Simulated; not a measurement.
# Convergence study of the k-point mesh at a smearing width of 0.02 eV for TiAl (P4mm, 2 atoms in the cell)

```
CELL_PARAMETERS angstrom
      2.84415     0.00000     0.00000
      0.00000     2.84415     0.00000
      0.00000     0.00000     4.09035
ATOMIC_POSITIONS crystal
  Ti 0.00000 0.00000 0.01222
  Al 0.50000 0.50000 0.50000
```

Method: PBE (plane waves, PAW).

Base settings: basis.ecutwfc = 420 eV; kpoints.mp_grid.grid = 12 12 8; hamiltonian.xc = pbe; hamiltonian.pseudopotentials = {kind: paw} (the program's default PAW files); scf.occupations.method = gaussian; scf.occupations.width = 0.1 eV.

In this ladder: scf.occupations.width = 0.02 eV.

Only quantities that move along the ladder and can be compared are tabulated.

The count of work is k-points × plane waves × bands × iterations; it is no time. 

The starting cell has typed, rounded lattice constants, without a prior relaxation at this level. Its lattice was rescaled by up to half a per cent. One atom was moved a little off its site on purpose. Spin polarisation is off. The program's pressure includes its estimate of the finite-basis (Pulay) stress.

```csv
kpoints.mp_grid.grid,free energy less the last step's (meV/atom),pressure (GPa),largest difference of a force vector from the last step's (eV/Å),count of work / last
4 4 3,38.88,-1.86,0.011,0.011
5 5 4,33.30,-1.86,0.002,0.017
6 6 4,-1.76,-1.91,0.014,0.029
7 7 5,3.99,-1.99,0.041,0.029
9 9 6,2.05,-1.97,0.006,0.057
10 10 7,0.98,-1.93,0.001,0.080
13 13 9,0.94,-1.98,0.006,0.13
15 15 11,-0.29,-2.00,0.004,0.21
19 19 13,-0.39,-1.97,0.002,0.37
22 22 16,0.16,-1.97,0.002,0.67
27 27 19,0.00,-1.97,0.000,1.0
```

Coarsest kpoints.mp_grid.grid that holds the forces within 0.02 eV/Å of the last step, with all finer ones: 9 9 6, at 0.057 of the last step's count of work; the step before is off by 0.041 eV/Å.

Coarsest kpoints.mp_grid.grid that holds the pressure within 0.05 GPa of the last step, with all finer ones: 7 7 5, at 0.029 of the last step's count of work; the step before is off by 0.07 GPa.

Coarsest kpoints.mp_grid.grid that holds the free energy within 0.5 meV/atom of the last step, with all finer ones: 15 15 11, at 0.21 of the last step's count of work; the step before is off by 0.94 meV/atom.

Keys are those of the program.
